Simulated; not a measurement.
Consider V₂O₅ (space group Pmmn, No. 59; a = 3.537 Å, b = 11.515 Å, c = 4.365 Å).

Level of theory: PBEsol, without spin-orbit coupling.

One change was made to it. Results:

The band gap shrinks by 0.63 eV, from 1.82 eV to 1.19 eV (an upper bound: an edge found on the path is not a true extremum); the width of the top valence band increases by 0.70 eV to 1.35 eV; the density grows by 0.49 g/cm³ to 3.89 g/cm³.

Problem. Which of these changes matches the shifts?
A) P = 10 GPa
B) P = −1 GPa
C) P = 3 GPa
D) P = 5 GPa

Solution. A, P = 10 GPa. For comparison, the band gap in the other runs: P = 5 GPa gives 1.36 eV; P = −1 GPa gives 2.08 eV; P = 3 GPa gives 1.47 eV.

Relaxations can't break the symmetry they start with, and stability was not tested. The seeded moments were lost for the base. No Hubbard U is applied, and the spin state is the run's own (V2O5 without spin polarisation).
